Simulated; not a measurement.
Take KBr in the rock salt structure (space group Fm-3m, No. 225; a = 6.705 Å) as the base. Axes: x, y, z lie along the cube axes.

Structures relaxed with DFT with PBE, PAW potentials and a 420 eV plane-wave cutoff, no spin-orbit coupling.

Base:

Simulated powder pattern, Cu Kα, λ = 1.54184 Å (kinematic, ideal powder, no thermal factors, no anomalous dispersion; the 8 strongest lines at most, above 2 %, up to 2θ = 90°):

```tsv
2θ (°)	I/Imax (%)	hkl
22.97	20	(111)
26.59	100	(200)
37.95	74	(220)
46.94	26	(222)
54.76	12	(400)
61.88	33	(420)
68.56	24	(422)
87.23	16	(442)
```

Perturbation: biaxial strain +0.83 %, plane normal [111], relaxed out of plane (Cartesian); in-plane vectors clamped, the third vector and the atoms free.

Question: How do the reflections move or split?

Answer: 
Simulated powder pattern, Cu Kα, λ = 1.54184 Å (kinematic, ideal powder, no thermal factors, no anomalous dispersion; the 8 strongest lines at most, above 2 %, up to 2θ = 90°):

```
2θ (°)  I/Imax (%)       hkl
------  ----------  --------
22.82           15  (1 1 -1)
26.51          100     (200)
37.63           38  (2 0 -2)
38.06           37     (220)
46.62           20  (2 2 -2)
54.60           12     (400)
61.39           17  (4 0 -2)
62.00           16     (420)
```

The indices refer to the base's conventional cell; one index is shown for lines that coincide. The space group is now R-3m (No. 166).

Whether these cells are dynamically stable was not tested.
